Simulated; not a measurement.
Defect: Ru-vacancy pair (Ru on one host Ir site, one Ir site vacant) in fcc Ir, neutral cell. The step: the Ru atom itself jumps into the vacancy (Ru-vacancy distance between ideal sites 2.74 Å throughout); the atom moves 2.76 Å along (0.00, 0.50, 0.50) of the unit cell; the moving atom starts with neighbours Ir at 2.71, 10 Ir at 2.73 Å and ends with Ir at 2.71, 10 Ir at 2.73 Å. DFT values are from the program (plane-wave PAW, 420 eV unless said) in a cell of 32 host sites, spin-restricted, static, with no finite-size correction. Forms of the defect that were not tried may lie lower. For the PBE band: the saddle point's order was not checked, and it lies on a symmetry element of the cell, where a band can be held.

| Level | Forward barrier (eV) | Cost of the band or of the saddle's single point |
|---|---|---|
| CHGNet universal potential (has no charge state), its own band | 0.81 | - |
| PBE, a 2×2×2 k-point mesh shifted by half a step, band relaxed | 2.57 | about 22 core-minutes (a rough figure) |
| PBE, a 4×4×4 k-point mesh shifted by half a step, same geometries | 2.70 | very roughly 7 core-minutes |
| r2SCAN at 500 eV, a 2×2×2 k-point mesh shifted by half a step, same geometries | ___ | about 2.3 core-minutes (a rough figure) |

Fill in the missing entries.


- r2SCAN at 500 eV, a 2×2×2 k-point mesh shifted by half a step, same geometries, Forward barrier (eV): 2.52

The program is a code for electronic structure.
